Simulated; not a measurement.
**Effect of uniaxial strain ε_xx = +1.44 % on Hf3N4**

Base system: Hf₃N₄ (space group I-43d, No. 220; a = 6.651 Å). Axes: x, y, z lie along the cube axes.

Now apply this change: uniaxial strain ε_xx = +1.44 %, all other strain components held at zero; the atoms relax in the strained cell.

Calculations: unnamed code, PBEsol, PAW, cutoff 420 eV, no spin-orbit coupling. k-mesh 6×6×6 (Γ-centred); smearing 0.05 eV (Fermi–Dirac).

The volume per atom grows by 0.15 Å³ to 10.66 Å³ and the shortest interatomic distance drops by 0.008 Å (2.207 Å → 2.199 Å). The energy increases by 3.0 meV/atom and the pressure (mean of the normal stresses, compression positive) shrinks by 33.5 kbar, from -0.1 kbar to -33.6 kbar. The band gap falls by 0.09 eV (1.02 eV → 0.93 eV) and the gap character remains direct at Γ. The electron mass comes out as 0.31 mₑ along x, 0.39 mₑ across (at Γ) and the valence-band top at Γ (three highest levels, from the VBM) becomes 0.00, 0.00, -0.14 eV (base: 0.00, 0.00, 0.00 eV). The largest internal atomic displacement amounts to 0.015 Å and the stress (xx, yy, zz, yz, xz, xy; compression positive) amounts to (-6.15, -1.97, -1.97, 0.00, 0.00, 0.00) GPa.

Final structure:

```xyz
14
Lattice="-3.3735 3.3256 3.3256 3.3735 -3.3256 3.3256 3.3735 3.3256 -3.3256" Properties=species:S:1:pos:R:3 pbc="T T T"
Hf    -1.6867     2.5074     3.3256
Hf     0.8434     3.3256     1.6628
Hf     1.6867     0.8182     3.3256
Hf     2.5301     3.3256    -1.6628
Hf     3.3735    -1.6628     2.4810
Hf     3.3735     1.6628     0.8446
N      0.4606     3.7847    -0.4538
N      2.1473     1.2090    -1.2037
N      2.9129     2.8664     2.8718
N      1.2262    -1.2090     2.1219
N      3.8340    -0.4591     0.4538
N     -1.2262     2.1166     1.2037
N     -0.4606     0.4591     3.7794
N      1.2262     1.2090     1.2037
```

Spin-orbit coupling, missing from the scalar runs, can matter with Hf. Effective masses come from finite differences of ±0.01 Å⁻¹. Whether these cells are dynamically stable was not tested. k-point labels follow each cell's own Brillouin zone.
